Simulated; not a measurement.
# (BAs)15/(GaN)3 zinc blende (110) superlattice on GaN (GaN held in this type, which need not be the stable form)

A (110) superlattice of 15 layers of BAs and 3 of GaN (both in the zinc blende type), in-plane lattice that of GaN; the cell holds B15As15Ga3N3 (GaN held in this type, which need not be the stable form).

Level of theory: PBE (plane waves to 420 eV, PAW). Scalar-relativistic, without spin–orbit coupling; PBE gaps are too small against experiment. Its k-point mesh 7×5×1, Fermi–Dirac width 0.01 eV.

* **period**: 30.88 Å
* **in-plane lattice vector**: 3.216 Å
* **strain of bulk BAs held on this lattice, in plane and along the normal**: -5.42 %, then +2.14 %
* **PBE gap of the superlattice over the mesh and listed points off it**: 0.14 eV

```yaml
crystal:
  lattice:
    - [3.21633, 0.00000, 0.00000]
    - [0.00000, 4.54853, 0.00000]
    - [0.00000, 0.00000, 30.88306]
  atoms:
    - { symbol: B, position: [0.00000, 0.98151, 0.99418] }
    - { symbol: As, position: [0.50000, 0.24118, 0.00393] }
    - { symbol: B, position: [0.50000, 0.47782, 0.05925] }
    - { symbol: As, position: [0.00000, 0.73898, 0.05517] }
    - { symbol: B, position: [0.00000, 0.97807, 0.11259] }
    - { symbol: As, position: [0.50000, 0.23736, 0.11452] }
    - { symbol: B, position: [0.50000, 0.47683, 0.17036] }
    - { symbol: As, position: [0.00000, 0.73646, 0.16934] }
    - { symbol: B, position: [0.00000, 0.97708, 0.22580] }
    - { symbol: As, position: [0.50000, 0.23653, 0.22631] }
    - { symbol: B, position: [0.50000, 0.47670, 0.28242] }
    - { symbol: As, position: [0.00000, 0.73625, 0.28216] }
    - { symbol: B, position: [0.00000, 0.97684, 0.33845] }
    - { symbol: As, position: [0.50000, 0.23629, 0.33855] }
    - { symbol: B, position: [0.50000, 0.47668, 0.39471] }
    - { symbol: As, position: [0.00000, 0.73621, 0.39471] }
    - { symbol: B, position: [0.00000, 0.97684, 0.45098] }
    - { symbol: As, position: [0.50000, 0.23629, 0.45088] }
    - { symbol: B, position: [0.50000, 0.47670, 0.50701] }
    - { symbol: As, position: [0.00000, 0.73625, 0.50727] }
    - { symbol: B, position: [0.00000, 0.97708, 0.56362] }
    - { symbol: As, position: [0.50000, 0.23653, 0.56312] }
    - { symbol: B, position: [0.50000, 0.47683, 0.61907] }
    - { symbol: As, position: [0.00000, 0.73646, 0.62008] }
    - { symbol: B, position: [0.00000, 0.97807, 0.67684] }
    - { symbol: As, position: [0.50000, 0.23736, 0.67490] }
    - { symbol: B, position: [0.50000, 0.47782, 0.73018] }
    - { symbol: As, position: [0.00000, 0.73898, 0.73425] }
    - { symbol: B, position: [0.00000, 0.98151, 0.79525] }
    - { symbol: As, position: [0.50000, 0.24118, 0.78550] }
    - { symbol: Ga, position: [0.50000, 0.58581, 0.84318] }
    - { symbol: N, position: [0.00000, 0.83554, 0.84120] }
    - { symbol: Ga, position: [0.00000, 0.09135, 0.89471] }
    - { symbol: N, position: [0.50000, 0.33730, 0.89471] }
    - { symbol: Ga, position: [0.50000, 0.58581, 0.94625] }
    - { symbol: N, position: [0.00000, 0.83554, 0.94822] }
```
